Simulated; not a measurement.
Output of an unnamed-code run (abridged):

```
WARN the atoms were moved onto the symmetric positions of the space group found under crystal.symmetry.tolerance 1.0e-5 (fractional …
WARN dft: RAYON_NUM_THREADS=1 ignored (pool sized by the plan → 1); use --threads N
Pseudopotentials: kind: paw
Pseudopotential: Mn, paw, valence charge 15
Pseudopotential: S, paw, valence charge 6
Crystal: 4 atoms, lattice volume = 87.151 Å³
Basis set: ecut = 420 eV, 1725 PW (Γ)
Bands: 30, of which v1, the nominal top of the filled ones, is band 21 counted from 1 (20 counted from 0)
Symmetry: 6 space group operations
Space group: P3m1 (ITA 156), of the structure as read, at distance tolerance 4.4e-5 Å
Magnetic group: BNS 156.49 (UNI 1279), of the structure as read, at distance tolerance 4.4e-5 Å
k-points: 35 of 256 (time reversal used)
PAW frozen core: Mn, regenerated for the run's functional, and the local potential with it
PAW frozen core: S, regenerated for the run's functional, and the local potential with it
Initial density: superposition of atomic densities (chi_scale 0.1, normalization cell, long waves kept (reshape's long-wave potential 0.01 eV rms))
Starting moments: Σ|m| = 8 μB on 2 of 4 sites
Initial wavefunctions: pseudopotential atomic-orbital guess
Eigensolver: davidson
Functional: x = slater, c = lda
SCF iter   1: F=—  HF=-9421.795738 eV  |F-HF|=—  |Δ(HF+E_count)|=         —  Δρ=7.48e-2 (↑7.48e-2 ↓1.85e-2)  dr2=4.39e0  dr2_m=1.34e0  M=9.507 μB ∫|m|=9.507 μB  β_m=0.30  ethr=3.10e-3  ⟨swp⟩=5.4  Hψ=8226  notcnv=0
Mixer restart at iter 1: flushing history
all-band conjugate gradients solve this SCF's bands
preconditioner: auto → Kerker (q_TF=auto, 2.416 Å⁻¹)
spin=Collinear: Kerker preconditioning applied to the charge; magnetization (m = ρ↑ − ρ↓) channel mixes plain (no charge-response kernel on spin).
SCF iter   2: F=—  HF=-9421.915032 eV  |F-HF|=—  |Δ(HF+E_count)|=   1.19e-1  Δρ=3.93e-2 (↑3.93e-2 ↓1.61e-2)  dr2=1.35e0  dr2_m=4.75e-1  M=9.545 μB ∫|m|=9.545 μB  β_m=0.46  ethr=3.10e-3  ⟨swp⟩=2.9  Hψ=4431  notcnv=0  defer=1
   [... lines left out ...]
SCF iter  19: F=—  HF=-9422.452479 eV  |F-HF|=—  |Δ(HF+E_count)|=   3.47e-5  Δρ=9.99e-5 (↑4.29e-5 ↓9.99e-5)  dr2=3.25e-5  dr2_m=1.08e-6  M=-0.002 μB ∫|m|=8.968 μB  β_m=0.93  ethr=3.09e-7  ⟨swp⟩=2.1  Hψ=3366  notcnv=0
SCF iter  20: F=—  HF=-9422.452476 eV  |F-HF|=—  |Δ(HF+E_count)|=   3.78e-6  Δρ=1.52e-5 (↑1.52e-5 ↓1.38e-5)  dr2=2.70e-6  dr2_m=1.90e-8  M=-0.002 μB ∫|m|=8.969 μB  β_m=0.97  ethr=7.75e-8  ⟨swp⟩=1.1  Hψ=2104  notcnv=0
SCF iter  21: F=—  HF=-9422.452475 eV  |F-HF|=—  |Δ(HF+E_count)|=   3.36e-7  Δρ=5.34e-6 (↑5.34e-6 ↓3.68e-6)  dr2=2.32e-7  dr2_m=2.19e-9  M=-0.002 μB ∫|m|=8.969 μB  β_m=0.98  ethr=6.42e-9  ⟨swp⟩=2.2  Hψ=2899  notcnv=0
SCF iter  22: F=-9422.452475 eV  HF=-9422.452475 eV  |F-HF|=1.38e-8  |Δ(HF+E_count)|=   2.82e-8  Δρ=2.48e-6 (↑2.48e-6 ↓1.38e-6)  dr2=2.21e-8  dr2_m=7.65e-10  M=-0.002 μB ∫|m|=8.969 μB  ethr=2.38e-10  ⟨swp⟩=3.0  Hψ=6819  notcnv=0
SCF 1 converged in 22 iterations: F = -9422.452475 eV  dr2 = 2.21e-8
the search or the solves at the SCF's close seem to have found levels that the self-consistency loop had missed (the run counts 1) …
WARN: the starting moments were not kept: 1 of 2 ended reversed and 1 kept their direction, counting a site from 0.1 μB …
this state was not tested for a lower state beside it, because too few of the mixer's solves of this state at the end of the SCF gave a reading for the test …
SCF converged after 22 iterations
Magnetization: -0.0016 μB (20.9992 up, 21.0008 down)
Absolute magnetization: 8.9693 μB (∫|ρ↑−ρ↓|, with the PAW one-centre terms)
Spin contamination: 4.5874 ħ² per cell (⟨S²⟩ above its minimum at these occupations)
Per-site moments (μB) at R_I (Å): [(3.931775262565896, 0.9970552095230661), (-3.901368187345732, 0.9799944447686251), (0.054964254185367295, 0.9799944447686251), (-0.05873366529871014, 1.0005929703791996)]
Free energy (F): -9422.452475 eV
Harris-Foulkes:  -9422.452475 eV  (|F-HF|=1.38e-8)
Internal energy: -9422.441802 eV  (E = F + TS)
E sigma→0 (E₀):  -9422.447138 eV
Entropy (-TS):   -0.010673 eV (-2.668 meV/atom)
Fermi energy:    7.062603 eV
--- Per-component energies (eV) ---
  E_band       = -713.352010
  E_kinetic    = 812.269223
  E_local      = -5602.313526  (includes V_loc(G=0)·N_el)
  E_nonlocal   = 567.940534
   [... lines left out ...]
--- Stress (GPa, compression-positive) ---
       -6.355145       0.000000      -0.000000
        0.000000      -6.355145      -0.000000
        0.000000      -0.000000      -9.217868
  P = ⅓ Tr σ = -7.3094 GPa (-73.094 kbar)
  The stress holds the Pulay correction. Without it, at fixed plane waves, as pw.x and ABINIT print it: P = -7.3310 GPa
--- Band table (eV; the first three rows and the last of 70) ---
  k-point 0 ↑: bands = ["-73.7490", "-69.4496", "-42.8704", "-42.8704", "-42.8228", "-38.6706", "-38.6650", "-38.6650", "-6.5769", "-5.7958", "1.7179", "2.5476", "2.5476", "3.0710", "3.7824", "3.7824", "4.5379", "4.5379", "5.9491", "6.8122", [...]
  k-point 1 ↑: bands = ["-73.7490", "-69.4496", "-42.8704", "-42.8704", "-42.8228", "-38.6706", "-38.6650", "-38.6650", "-6.4931", "-5.9001", "1.8719", "2.5450", "2.5450", "2.8768", "3.7454", "3.7454", "4.5926", "4.5926", "5.9560", "6.8183", [...]
  k-point 2 ↑: bands = ["-73.7490", "-69.4496", "-42.8704", "-42.8704", "-42.8228", "-38.6706", "-38.6650", "-38.6650", "-6.3616", "-6.0518", "2.1428", "2.5425", "2.5425", "2.5588", "3.7124", "3.7124", "4.6436", "4.6436", "5.9945", "6.8238", [...]
  k-point 34 ↓: bands = ["-73.7210", "-69.4749", "-42.8451", "-42.8443", "-42.7921", "-38.6985", "-38.6972", "-38.6874", "-5.7059", "-5.7011", "1.8476", "2.0083", "2.4972", "2.9024", "3.2061", "3.7472", "4.2702", "4.6996", "5.1243", "5.4775", [...]
```

The structure:

```xyz
4
Lattice="3.9733 0.0000 0.0000 -1.9867 3.4410 0.0000 0.0000 0.0000 6.3742" Properties=species:S:1:pos:R:3 pbc="T T T"
Mn     0.0000     2.2940     6.4168
Mn     1.9867     1.1470     3.1799
S      1.9867     1.1470     0.8041
S      0.0000     2.2940     3.9912
```
Moments meant for the start (each program seeds them in its own way; μB, in the order of the atoms Mn Mn S S): 4.0 4.0 0.0 0.0.

Question: What input produced this log?

Answer: Other spellings and defaults could give the same log, and not every line can be read from it. The input that was run (DFT, LDA (PW92), plane waves, default PAW files made with PBE):

Unnamed-code input:
```yaml
crystal:
  lattice:
    - [3.973348, 0.000000, 0.000000]
    - [-1.986674, 3.441021, 0.000000]
    - [0.000000, 0.000000, 6.374243]
  atoms:
    - { symbol: Mn, position: [0.333333, 0.666667, 1.006684], spin: 4.0 }
    - { symbol: Mn, position: [0.666667, 0.333333, 0.498860], spin: 4.0 }
    - { symbol: S, position: [0.666667, 0.333333, 0.126150] }
    - { symbol: S, position: [0.333333, 0.666667, 0.626140] }
basis:
  ecutwfc: 420.0 eV
kpoints:
  mp_grid:
    grid: [8, 8, 4]
hamiltonian:
  xc: lda
  pseudopotentials:
    kind: paw
magnetization:
  spin_polarized: true
scf:
  occupations:
    method: fermi_dirac
    width: 0.1 eV
output:
  forces: true
  eigenvalues: true
  stress: true
```

The starting cell comes from a database of computed structures (which also holds hypothetical and non-ambient phases and stackings), without a prior relaxation at this level. Its lattice was rescaled by up to half a per cent. One atom was moved a little off its site on purpose. The magnetic order is the one reached from the typed start; others were not searched systematically. The program warned that a starting moment was not kept. With a pressure of about -7 GPa the cell is away from its equilibrium volume at this level. The unnamed code's pressure includes its estimate of the finite-basis (Pulay) stress.

The unnamed code is an electronic-structure program.
